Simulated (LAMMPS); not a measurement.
Pressure dependence of liquid Si at 2190 K, started from the melt.

Computed with classical MD, pair style tersoff, file SiC_Erhart-Albe.tersoff, run in LAMMPS.

```
P (GPa)   state                volume       coordination number  self-diffusion coefficient of Si (not corrected for cell size)
-------  ------  --------------------  ------------------------  --------------------------------------------------------------
0        liquid  20.38 ± 0.02 Å³/atom  4.36 (counted to 2.90 Å)                                     (1.79 ± 0.04) × 10^-5 cm²/s
2        liquid  19.03 ± 0.01 Å³/atom  4.70 (counted to 2.90 Å)                                     (3.13 ± 0.06) × 10^-5 cm²/s
5        liquid  17.66 ± 0.01 Å³/atom  5.18 (counted to 2.90 Å)                                       (5.2 ± 0.2) × 10^-5 cm²/s
```

Caution (row 0): this liquid lies under the melting point of about 2580 K that SiC_Erhart-Albe.tersoff gives, so it is undercooled.

Caution (rows 2; 5): a run this short can hold a crystal over, or a liquid under, the potential's own melting point, which these runs don't give.

Estimate the isothermal bulk modulus at zero pressure. A parabola P(ln V) through the three points gives −dP/d ln V = 24 GPa at zero pressure.

States go by the mean squared displacement: a species diffuses where it passes 1.5 Å², still rises and gives D over 1e-6 cm²/s; a crystal has left its structure where atoms lie 0.35 Å off their sites on average or a cubic box changes its shape by 3 %, or the axial ratios of another lie 8 % off the starting cell's, which the potential's own relaxation can also do.

Errors of D are the spread over four groups of atoms in one short run; a floor of about 5 %, a picked value, is safer.

Errors shown are sampling errors alone.
